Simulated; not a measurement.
Molecules adsorbed on beta-cristobalite SiO2(100) with geminal silanols

Model: beta-cristobalite SiO2(100) with geminal silanols, 2x2 cell, lowest Si atoms H-capped and held; cell 10.3 x 10.3 Å; in-plane lattice constant set by hand; about 5 Å thick over the host's atoms, 20 atoms held. Level of theory: PBE-D3(BJ) (plane waves to 420 eV, PAW). Energies are static, against the free molecule and the relaxed surface, one molecule a surface cell, each from one prepared geometry; negative means bound. Cells are small and meshes coarse, so shifts of a tenth of an eV are possible. Spin was allowed only where an open shell was expected (on metallic slabs mostly not); no spin-orbit coupling or Hubbard U.

| molecule | D3 part (eV) | adsorption energy (eV) |
|---|---|---|
| TiCl4 | -0.55 | -0.69 |
| SiHCl3 | -0.39 | -0.45 |
| Si2Cl6 | -0.33 | -0.36 |
| HF | -0.05 | -0.55 |
| BDMAS | -0.56 | -0.90 |
| NH3 | -0.17 | -0.79 |
| TaCl5 | -0.62 | ? |

**Question.** Fit the adsorption energy against its dispersion part for the complete rows, predict the missing entry, and say how much of the binding the dispersion term explains on this surface.

**Answer.** Means: D3 part -0.342, adsorption energy -0.623 eV; sum of products of deviations 0.0618, sum of squared deviations of the D3 part 0.2081; slope 0.30, intercept -0.52 eV, scatter 0.18 eV (root mean square). Prediction: 0.30 x (-0.62) + (-0.52) = -0.71 eV; computed: -1.20 eV, a miss of 0.49 eV. The scatter is nearly the spread of the energies (0.19 eV), so the dispersion part explains little of the differences here.

Here BDMAS is SiH2(NMe2)2; TaCl5 is the monomer. The cristobalite slab is an idealised model of a hydroxylated silica surface, not a relaxed bulk phase.
